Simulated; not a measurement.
Consider GaSe (space group R3m, No. 160; a cell from a computed database, its experimental status unchecked; layered, stacked along the Cartesian z axis).

```xyz
4
Lattice="1.8860 1.0889 7.9316 -1.8860 1.0889 7.9316 0.0000 -2.1778 7.9316" Properties=species:S:1:pos:R:3 pbc="T T T"
Ga     0.0000     0.0000     1.2262
Ga     0.0000     0.0000    22.5773
Se     0.0000     0.0000    18.2651
Se     0.0000     0.0000    13.4679
```

Cartesian axes are those of the cell as printed.

All numbers come from PBE-D3(BJ) (plane waves to 420 eV, PAW, no SOC), earlier PAW set.

Strains are applied to the cell and any free atomic positions relax; under biaxial strain the out-of-plane vector relaxes too; under stress the whole cell relaxes.

One change was made to it. Results:

```json
[
 {"quantity": "band gap", "base": "0.81 eV", "after": "0.60 eV"},
 {"quantity": "energy relative to the base (free energy F)", "base": "0 meV/atom", "after": "+5.4 meV/atom"}
]
```

Task: Which change produced these results?
(A) strain tensor (xx, yy, zz, yz, xz, xy) = (+1.09, +1.98, +1.20, −0.57, −0.06, +0.55) %
(B) strain tensor (xx, yy, zz, yz, xz, xy) = (+0.13, −0.53, +1.29, +0.43, +1.99, −0.23) %
(C) biaxial strain +1.46 %, plane normal [001], relaxed out of plane
(D) uniaxial stress, 1 GPa compression along z
(E) uniaxial strain ε_yy = −0.83 %

Result: A, strain tensor (xx, yy, zz, yz, xz, xy) = (+1.09, +1.98, +1.20, −0.57, −0.06, +0.55) %. For comparison, the energy relative to the base in the other runs: strain tensor (xx, yy, zz, yz, xz, xy) = (+0.13, −0.53, +1.29, +0.43, +1.99, −0.23) % gives +1.4 meV/atom; uniaxial strain ε_yy = −0.83 % gives +0.5 meV/atom; biaxial strain +1.46 %, plane normal [001], relaxed out of plane gives +3.4 meV/atom; uniaxial stress, 1 GPa compression along z gives +1.8 meV/atom.

Stability under load was not tested beyond the relaxation.

The program is a quantum-chemistry and plane-wave code.
